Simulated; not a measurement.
For MoPt2 (Immm, No. 71), rVV10 (PAW) gives:

| Item | Value |
|---|---|
| equilibrium volume per atom | 15.83 Å³/atom |
| bulk modulus | 255 GPa |
| cohesive energy | 6.44 eV/atom |

Q: What does r²SCAN (plane waves, PAW) give for the same quantities?

A: 
- equilibrium volume per atom: 15.11 Å³/atom (falls by 4.5 %)
- bulk modulus: 294 GPa (increases by 15 %)
- cohesive energy: 6.05 eV/atom (falls by 0.39 eV/atom)

Changes are worked out from the printed values.

Unless a cell is named, each level is at its own relaxed cell (rVV10 15.83, r²SCAN 15.11 Å³/atom).

Levels without +SOC leave out spin–orbit coupling, which shifts energies and cells of such heavy elements.

The crystal itself was run without spin with r²SCAN; a magnetic state was not tried in these runs.

Caveats: the relaxation could not lower the start's symmetry, so the cell can be a saddle point above a distorted one (rVV10, r²SCAN). The program's density-functional and Hartree–Fock values are scalar-relativistic unless marked +SOC, with PAW data made under PBE.
